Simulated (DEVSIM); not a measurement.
Structure: GaP p-i-n diode, at 300 K.

| layer (left to right) | material | thickness (μm) | Nd (cm⁻³) | Na (cm⁻³) | τn (s) | τp (s) |
|---|---|---|---|---|---|---|
| 1 | GaP | 0.100 | - | 2.9e18 | 9.2e-7 | 9.2e-7 |
| 2 | GaP | 8.40 | 1.1e11 | - | 9.2e-7 | 9.2e-7 |
| 3 | GaP | 3.10 | 8.1e18 | - | 9.2e-7 | 9.2e-7 |

Left contact: ohmic. Right contact: ohmic. Voltage is applied to the left contact. Recombination: SRH at mid-gap, radiative. Mobility is constant in doping. Where it depends on doping, it is μmin + (μ − μmin)/(1 + (N/Nref)^α).

Constants are typed, rounded textbook-type inputs, not results; the design itself was drawn at random and stands for no fabricated device. Values at 300 K. The table also holds parameters that only a changed run uses.

```csv
parameter,GaP
gap (eV),2.26
affinity (eV),3.8
permittivity,11.1
Nc (cm⁻³),1.8e19
Nv (cm⁻³),1.9e19
μn (cm²/Vs),250
μp (cm²/Vs),150
"μn,min",10
"μp,min",10
"Nref,n",4.4e18
"Nref,p",1e18
αn,0.8
αp,0.85
B (cm³/s),1e-13
Cn (cm⁶/s),1e-30
Cp (cm⁶/s),1e-30
```

DEVSIM, 1D drift-diffusion, Boltzmann statistics, complete ionisation; no tunnelling, impact ionisation, image-force lowering or self-heating.

Base results: potential step across the device at zero bias (V) 2.191; dark forward voltage at 1 A/cm² (V) 1.831; dark forward voltage at 100 A/cm² (V) 1.986.

What follows from this one change: minority lifetime in layer 2 9.2e-07 → 9.2e-06 s?

potential step across the device at zero bias little changed (2.191 V); dark forward voltage at 1 A/cm² 1.831 → 1.840 V; dark forward voltage at 100 A/cm² little changed (1.986 V).

What follows from this one change: thickness of layer 1 0.1 → 0.5 μm?

potential step across the device at zero bias little changed (2.191 V); dark forward voltage at 1 A/cm² 1.831 → 1.859 V; dark forward voltage at 100 A/cm² 1.986 → 2.011 V.

What follows from this one change: doping Nd of layer 3 8.1e+18 → 2.4e+18 cm^-3?

potential step across the device at zero bias 2.191 → 2.159 V; dark forward voltage at 1 A/cm² little changed (1.831 V); dark forward voltage at 100 A/cm² little changed (1.985 V).

What follows from this one change: doping-dependent mobility in place of the constant one?

potential step across the device at zero bias little changed (2.191 V); dark forward voltage at 1 A/cm² 1.831 → 1.841 V; dark forward voltage at 100 A/cm² 1.986 → 1.993 V.
